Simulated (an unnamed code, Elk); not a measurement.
An Elk input for a self-consistent single point of La3Al (Pm-3m, 4 atoms in the cell) (DFT, PBEsol, all-electron FP-LAPW, Elk's shipped species files, APW+lo basis with extra local orbitals):

```
tasks
  0

xctype
  22

rgkmax
  8.0

gmaxvr
  14.0

nxlo
  2

lorbcnd
  .true.

lmaxi
  3

stype
  0

swidth
  0.00734986

scale
  1.889726125

avec
    4.8779010000    0.0000000000    0.0000000000
    0.0000000000    4.8779010000    0.0000000000
    0.0000000000    0.0000000000    4.8779010000

atoms
  2   : nspecies
  'La.in'   : spfname
  3   : natoms; atposl, bfcmt below
  0.0000000000  0.5000000000  0.5000000000    0.0 0.0 0.0
  0.5000000000  0.0000000000  0.5000000000    0.0 0.0 0.0
  0.5000000000  0.5000000000  0.0000000000    0.0 0.0 0.0
  'Al.in'   : spfname
  1   : natoms; atposl, bfcmt below
  0.0000000000  0.0000000000  0.0000000000    0.0 0.0 0.0

ngridk
  9 9 9
```

Write the same calculation as an input for the unnamed code.

One input that does it (others would too):

Unnamed-code input:
```yaml
# La3Al
crystal:
  lattice:
    - [4.877901, 0.000000, 0.000000]
    - [0.000000, 4.877901, 0.000000]
    - [0.000000, 0.000000, 4.877901]
  atoms:
    - { symbol: La, position_ang: [0.000000, 2.438950, 2.438950] }
    - { symbol: La, position_ang: [2.438950, 0.000000, 2.438950] }
    - { symbol: La, position_ang: [2.438950, 2.438950, 0.000000] }
    - { symbol: Al, position_ang: [0.000000, 0.000000, 0.000000] }
basis:
  ecutwfc: 420.0 eV
kpoints:
  mp_grid:
    grid: [9, 9, 9]
hamiltonian:
  xc: pbesol
  pseudopotentials:
    paw: { folder: ./paw }
    kind: paw
scf:
  occupations:
    method: gaussian
    width: 0.2 eV
output:
  forces: true
  eigenvalues: true
  stress: true
```

Basis settings and potentials, where a program has them, do not carry over. This input uses DFT, PBEsol, plane waves, PAW files made with PBE.

The starting cell comes from a database of computed structures (which also holds hypothetical and non-ambient phases and stackings), without a prior relaxation at this level. For this run, on top of that: lattice scaled by 0.98.
